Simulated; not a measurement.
System: Ta vacancy in epsilon TaN (neutral cell). The step: a nearby Ta atom hops onto the vacant site; the atom moves 2.78 Å along (0.00, 0.00, -0.95) of the unit cell; the moving atom starts with neighbours 3 N at 2.13, 3 N at 2.22 Å and ends with 3 N at 2.13, 3 N at 2.22 Å. A PBE band (plane-wave PAW, a 2×2×3 k-point mesh shifted by half a step along c, 72 host sites, 42 SCF runs with any check of the saddle's order, static, no finite-size correction) gives a forward barrier of 4.13 eV. The saddle point's order was not checked, and it lies on a symmetry element of the cell, where a band can be held. Forms of the defect that were not tried may lie lower.

Single points at the band's start and saddle point can refine it. Rough cost of one point, in units of the band's mean SCF on the same machine:

```
Level                                                                  Cost of one point
---------------------------------------------------------------------  -----------------
PBE, a 4×4×4 k-point mesh shifted by half a step along c                         about 6
r2SCAN at 500 eV, a 2×2×3 k-point mesh shifted by half a step along c            about 2
```

Q: Which of these move the barrier by more than 0.1 eV, and how far does each move it?

A: Not one does. PBE, a 4×4×4 k-point mesh shifted by half a step along c: -0.01 eV; r2SCAN at 500 eV, a 2×2×3 k-point mesh shifted by half a step along c: -0.01 eV. Each functional is compared with PBE at the same k-points.

The program is an electronic-structure code.
